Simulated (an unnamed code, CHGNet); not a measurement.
For Li2O2 (P6₃/mmc, No. 194), the machine-learned potential CHGNet 0.3.0 (trained on PBE and PBE+U data) gives:

| Item | Result |
|---|---|
| lattice parameter a | 3.175 Å |
| c axis length | 7.634 Å |

Problem. What does r²SCAN+rVV10 in the unnamed code (plane waves, PAW) give for the same quantities?

Solution. 
- lattice constant a: 3.101 Å (drops by 2.3 %)
- lattice parameter c: 7.562 Å (falls by 0.9 %)

Changes are worked out from the printed values.

Unless a cell is named, each level is at its own relaxed cell (CHGNet 0.3.0 8.33, r²SCAN+rVV10 7.87 Å³/atom).

Caveats: the relaxation could not lower the start's symmetry, so the cell can be a saddle point above a distorted one (CHGNet 0.3.0). The unnamed code's density-functional and Hartree–Fock values are scalar-relativistic unless marked +SOC, with PAW data made under PBE.

The unnamed code is an electronic-structure program.
